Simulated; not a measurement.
## CsCl-type BaTe (model structure): properties by level of theory

```
level (code)     lattice parameter a (Å)  enthalpy of formation (eV/atom)
---------------  -----------------------  -------------------------------
PBE                       4.243                           -1.657
PBEsol                    4.160                       (withheld)
r²SCAN                    4.241                           -1.952
HSE06                (withheld)                       (withheld)
```

Task: What belongs in the gaps?

Result: 
- PBEsol, enthalpy of formation (eV/atom): -1.674
- HSE06, lattice parameter a (Å): 4.228
- HSE06, enthalpy of formation (eV/atom): -1.880

Caveats: BaTe has a gap here, but its enthalpy of formation is taken against bcc barium, a metal, and trigonal tellurium. Hybrids on metals are sensitive to the k mesh, which can shift the HSE06 enthalpy. The program's density-functional and Hartree–Fock values are scalar-relativistic unless marked +SOC, with PAW data made under PBE.

Computed values are for the static lattice.

A model structure was made by putting elements into a prototype or built by hand; it is no filed structure, need not be a known phase, and can be a saddle point held by its symmetry.
